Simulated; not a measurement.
Terminations of the (111)A surface of 3C silicon carbide (Si plane on top), measured from the surface 'H on every top atom'. Atoms come from or go to: Ag: fcc Ag, Al: fcc Al, Bi: rhombohedral Bi, C: graphite, H: ½ H2(g), In: tetragonal indium, Sb: rhombohedral Sb, Si: silicon. ΔE is the energy of forming the row's surface from that one (negative: more stable at these reservoirs); the vacuum level's shift is aligned on the shared bottom. No zero-point or thermal terms. These are constructed structures in small cells; real faces may alloy, dewet or reconstruct in larger ones, and not all known structures of the face are among them. Slabs of about 10 Å, Fermi-Dirac smearing of 0.025 eV. Bottom of the slabs: H caps. Relaxed from the named starts with such symmetry as they have, on meshes of like density; energies extrapolated to zero smearing; spin only where a row says so; no spin-orbit coupling, no U. Brackets mark spin-polarised runs, whose order is one that fits the cell. Where a second, spin-polarised start was run, the lower counts. A dash marks a value that is undefined for that row (no clear gap, or no work function of a gapped slab) or was not read reliably on its mesh.

The numbers are results of PBE (plane waves to 420 eV, PAW), not measurements.

| surface | atoms added per 1x1 | ΔE per 1x1 (eV) | slab gap (eV) | shift of the vacuum level (eV) | work function (eV) |
|---|---|---|---|---|---|
| full Bi adlayer on top sites | +1 Bi, -1 H | ___ | – | -0.82 | – |
| (√3x√3)R30° C adatom at T4 [spin start, no net moment] | +0.333 C, -1 H | 1.98 | – | -0.81 | 2.99 |
| (√3x√3)R30° Ag adatom at H3 | +0.333 Ag, -1 H | 1.54 | – | -0.67 | 4.17 |
| 2x2 C adatom at H3 | +0.25 C, -1 H | ___ | – | 0.86 | – |
| 2x2 C adatom at T1 | +0.25 C, -1 H | 2.59 | – | 2.01 | – |
| C trimer, 2x2 | +0.75 C, -1 H | 2.19 | – | 0.32 | 4.64 |
| (√3x√3)R30° C adatom at H3 [spin, 1.0 μB a cell] | +0.333 C, -1 H | 2.03 | 0.52 | 0.20 | – |
| full Sb adlayer on top sites | -1 H, +1 Sb | 0.42 | – | -0.37 | 3.75 |
| CH3 on every top atom | +1 C, +2 H | -0.20 | – | -1.23 | – |
| (√3x√3)R30° In adatom at T4 | -1 H, +0.333 In | ___ | 1.34 | -1.12 | – |
| (√3x√3)R30° Si adatom at T4 [spin, 1.0 μB a cell] | -1 H, +0.333 Si | 1.11 | 0.41 | 0.05 | – |
| (√3x√3)R30° Al adatom at H3 | +0.333 Al, -1 H | ___ | 1.23 | -1.19 | – |

Problem. Some entries are withheld; supply them.

Solution. 
- full Bi adlayer on top sites, ΔE per 1x1 (eV): 0.77
- 2x2 C adatom at H3, ΔE per 1x1 (eV): 1.64
- (√3x√3)R30° In adatom at T4, ΔE per 1x1 (eV): 0.99
- (√3x√3)R30° Al adatom at H3, ΔE per 1x1 (eV): 1.23
